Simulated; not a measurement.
**Parameter sweep on the (110) slab of Cr (cut from a parent of space group no. 229; 8 atoms in the cell)**

```
Cr
1.0
    2.83680     0.00000     0.00000
    0.00000     4.01184     0.00000
    0.00000     0.00000    16.10940
Cr
8
Cartesian
  0.00000   3.00888   5.00000
  1.41840   1.00296   5.00000
  0.00000   1.00296   7.03651
  1.41840   3.00888   7.03651
  0.00000   3.00888   9.07289
  1.41840   1.00296   9.07289
  0.00000   1.00296  11.10940
  1.41840   3.00888  11.10940
```
Moments meant for the start (each program seeds them in its own way; μB, in the order of the atoms Cr Cr Cr Cr Cr Cr Cr Cr): 3.0 3.0 3.0 3.0 3.0 3.0 3.0 3.0.

Base run A: revPBE, default PAW files made with PBE run with an electronic-structure code, self-consistent single point.

Its settings: basis.ecutwfc = 420 eV; kpoints.mp_grid.grid = 7 5 1; hamiltonian.xc = revpbe; hamiltonian.pseudopotentials = {kind: paw} (the program's default PAW files); magnetization.spin_polarized = true; scf.occupations.method = cold; scf.occupations.width = 0.1 eV.

The starting cell was generated: these elements placed on a structure prototype, without a prior relaxation; it need not be a known phase or ordering of this composition. The slab is cut from that crystal, and its faces are unrelaxed. Its lattice was rescaled in the plane by a random factor within 2.5 % of one. The program's own search went on from the first solution to a lower state. The parallel start was not kept: run A ended antiferromagnetic, with opposed moments within each layer (about 1.73 μB in the outer layers and 1.15 μB in the inner ones).

ΔF is the free energy per atom less that of run A. 

These are the values that this program gave, and no reference: magnetic slabs can end in a higher state.

```csv
run,change,ΔF (meV/atom),largest force (eV/Å)
A,base,0.00,0.167
B,magnetization.spin_polarized: true → default and no starting moments,43.4,0.329
C,parallel starting moments (0.15 0.15 0.15 0.15 0.15 0.15 0.15 0.15 μB),43.4,0.329
D,parallel starting moments (0.75 0.75 0.75 0.75 0.75 0.75 0.75 0.75 μB),43.4,0.329
E,parallel starting moments (4.5 4.5 4.5 4.5 4.5 4.5 4.5 4.5 μB),0.00,0.167
F,opposed starting moments (3 -3 3 -3 -3 -3 3 3 μB),0.00,0.167
G,opposed starting moments (3 -3 3 -3 3 3 -3 -3 μB),0.00,0.167
H,opposed starting moments (3 -3 3 3 -3 -3 -3 3 μB),24.5,0.184
I,opposed starting moments (3 3 -3 3 -3 -3 3 -3 μB),24.5,0.184
```

Run I against A (I ended in another antiferromagnetic order, with about 1.53 μB in the outer layers and 0.47 μB in the inner ones): The free energy rises by 24.5 meV/atom and the largest force goes from 0.167 to 0.184 eV/Å.

Run H against A: The free energy rises by 24.5 meV/atom and the largest force goes from 0.167 to 0.184 eV/Å.

Runs C, D lost their moments and ended non-magnetic.

Keys are those of the program.
